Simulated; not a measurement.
**A computed series for WO2: response to strain**

Take WO$_{2}$ in the rutile structure (space group P4_2/mnm, No. 136; a = 4.955 Å, c = 2.671 Å) as the base. Axes: x, y, z lie along a, b, c of the conventional cell.

Strains are applied to the cell and any free atomic positions relax; under biaxial strain the out-of-plane vector relaxes too.

Computed with an electronic-structure code, PBEsol, PAW, cutoff 420 eV, no spin-orbit coupling.

Notes on the quantities. pressure: mean of the normal stresses, compression positive.

```csv
variant,pressure,volume per atom
base,0.0 GPa,10.93 Å³
"biaxial strain −1.22 %, plane normal [001], relaxed out of plane",5.8 GPa,10.75 Å³
"biaxial strain −0.51 %, plane normal [001], relaxed out of plane",2.4 GPa,10.85 Å³
isotropic strain −2.84 %,33.0 GPa,10.02 Å³
tensor shear ε_xz = +1.03 %,0.0 GPa,10.93 Å³
```

Without a gap, meshes like the base's 10×10×17 leave anisotropic stresses uncertain by several tenths of a GPa, and small strain energies with them. Stability against distortions was not tested. No Hubbard U is applied, and correlation can decide whether such a compound is a metal. Real WO$_{2}$ is a monoclinic distortion of rutile with paired W atoms along the chains; the six-atom cell used here cannot hold that pairing, so the base is an idealised, undistorted form. It started in a different, six-atom P2_1/c cell and relaxed to P4_2/mnm at this level. All final runs are without spin polarisation.
